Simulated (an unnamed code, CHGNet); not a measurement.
# L1₂ (Cu3Au-type) Pt3Co: lattice parameter a by level of theory

No measured value is used here.

```
level (code)      value (Å)
----------------  ---------
CHGNet 0.3.0          3.882
LDA (unnamed code)          3.801
PBE (unnamed code)          3.885
rVV10 (unnamed code)          [?]
```

What belongs in the gaps?


- rVV10 (unnamed code), value (Å): 3.922

Spin-polarised runs: LDA (parallel moments), PBE (parallel moments), rVV10 (parallel moments). Density-functional levels without +SOC have no spin–orbit coupling. The density-functional runs share a 14×14×14 k mesh. The unnamed code's density-functional and Hartree–Fock values are scalar-relativistic unless marked +SOC, with PAW data made under PBE.

Machine-learned potentials (CHGNet 0.3.0) are trained on DFT data: a solid inside that data is no test of them.
